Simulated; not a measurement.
Relaxation of the outer planes of the (11-20) surface of rhombohedral Bi in its 1x1 cell, outermost plane spacing 2.27 Å in the ideal cut.

Computed with PBE with D3(BJ) dispersion (plane waves to 420 eV, PAW).

Model: 12-atom slab, 11.3 Å thick at the start, 8x6x1 mesh, Fermi-Dirac 0.1 eV, dipole correction, all atoms relaxed; the twofold axis along the normal kept but the inversion linking the two faces lost, larger cells not searched; no spin, no spin-orbit, no U. The six planes pair up through the whole slab, the middle spacing shrinking about as much as the outermost, so no bulk-like interior is left: the changes are those of a thin film and may differ on a thick crystal.

```json
[
 {"plane": "1", "atoms": "2 Bi", "bulk spacing to the next (Å)": "2.266", "relaxed spacing (Å)": "2.027", "change (%)": "-10.6", "rumpling (Å)": "0.00"},
 {"plane": "2", "atoms": "2 Bi", "bulk spacing to the next (Å)": "2.266", "relaxed spacing (Å)": "2.556", "change (%)": "12.8", "rumpling (Å)": "0.00"}
]
```
